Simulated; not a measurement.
```xyz
16
Lattice="0.0000 6.6653 6.6653 6.6653 0.0000 6.6653 6.6653 6.6653 0.0000" Properties=species:S:1:pos:R:3 pbc="T T T"
K      0.0000     0.0000    -0.0436
K      3.3326     3.3326     0.0000
K      3.3763     0.0000     3.3326
K      6.6653     3.2890     3.3326
K      0.0000     3.3763     3.3326
K      3.2890     6.6653     3.3326
K      3.3326     3.3326     6.6653
K      6.6653     6.6653     6.7089
Br     3.3326     3.3326     3.3326
Br     6.6653     6.6653     3.3326
Br     6.6653     3.3326     6.6653
Br     9.9979     6.6653     6.6653
Br     3.3326     6.6653     6.6653
Br     6.6653     9.9979     6.6653
Cl     6.6653     6.6653     9.9979
Br     9.9979     9.9979     9.9979
```

Method: PBE (plane waves to 420 eV, PAW). Spin–orbit coupling is left out; PBE gaps are too small against experiment. Its k-point mesh 4×4×4, Fermi–Dirac width 0.01 eV.

Task: Give the composition and order of this alloy cell, and its volume, bond lengths and gap.

Result: A 16-atom cell of K(Cl,Br) started in the rock salt structure, site fractions Cl 0.125, Br 0.875, short-range order -0.14 among the nearest mixed sites of the first mixed sublattice (0 is random, a negative value favours unlike neighbours), space group Fm-3m at the end, an ordered arrangement that its symmetry holds.
* **volume per atom**: 37.01 Å³
* **Br–K bonds (within 1.22 times the sum of covalent radii)**: 3.339 Å on average, from 3.333 to 3.376 (42)
* **Cl–K bonds (within 1.22 times the sum of covalent radii)**: 3.289 Å on average, from 3.289 to 3.289 (6)
* **PBE gap over the mesh and listed points off it**: 4.36 eV
